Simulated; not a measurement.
Most stable of the computed structures of the (111)A surface of zinc-blende ZnS (Zn plane on top) against the chemical potentials. Δμ(H) counts from half an H2 molecule at 0 K; Δμ(Zn) runs from -1.65 eV (S-rich) to 0 (Zn-rich), a span set by the bulk's formation energy. Candidates: relaxed from the ideal Zn-terminated 1x1 (like top atoms buckled by 0.9 Å); 2x2 Zn adatom at T1 (3 S–Zn bonds broke); 2x2 with 3 H on 4 top atoms [spin, 1.0 μB a cell]; 2x2 Zn adatom at H3; 2x2 with 2 H on 4 top atoms; H on every top atom; Zn trimer, 2x2; S trimer, 2x2 (1 S–S bonds broke); SH on every top atom (like top atoms buckled by 0.6 Å); 2x2 with 1 H on 4 top atoms [spin, 0.8 μB a cell]; 2x2 Zn vacancy; 2x2 S adatom at H3; 2x2 Zn adatom at T4 (1 S–Zn bonds broke); 2x2 S adatom at T1 (2 S–Zn bonds formed); 2x2 S adatom at T4 (1 S–S bonds broke). Reservoirs: Zn: hcp Zn, S: ⅛ S8(g). These are constructed structures in small cells; real faces may alloy, dewet or reconstruct in larger ones, and not all known structures of the face are among them. Slabs of about 13 Å with all that they carry, Fermi-Dirac smearing of 0.025 eV. Bottom of the slabs: H caps. Relaxed from the named starts with such symmetry as they have, on meshes of like density; energies extrapolated to zero smearing; no spin-orbit coupling, no U. Spin-polarised runs, if any, are marked in brackets, and their order is one that fits the cell; the others ran without spin.

All values below come from PBE (plane waves to 420 eV, PAW).

| Δμ(H) (eV) | Δμ(Zn) = -1.65 eV | Δμ(Zn) = -1.24 eV | Δμ(Zn) = -0.83 eV | Δμ(Zn) = -0.41 eV | Δμ(Zn) = 0.00 eV |
|---|---|---|---|---|---|
| -2.0 | 2x2 Zn vacancy | 2x2 Zn vacancy | 2x2 Zn vacancy | 2x2 Zn vacancy | 2x2 Zn vacancy |
| -1.5 | 2x2 Zn vacancy | 2x2 Zn vacancy | 2x2 Zn vacancy | 2x2 Zn vacancy | 2x2 Zn vacancy |
| -1.0 | 2x2 Zn vacancy | 2x2 Zn vacancy | 2x2 Zn vacancy | 2x2 Zn vacancy | 2x2 Zn vacancy |
| -0.5 | 2x2 Zn vacancy | 2x2 Zn vacancy | 2x2 Zn vacancy | 2x2 Zn vacancy | 2x2 Zn vacancy |
| 0.0 | SH on every top atom | 2x2 Zn vacancy | 2x2 Zn vacancy | 2x2 Zn vacancy | 2x2 Zn vacancy |
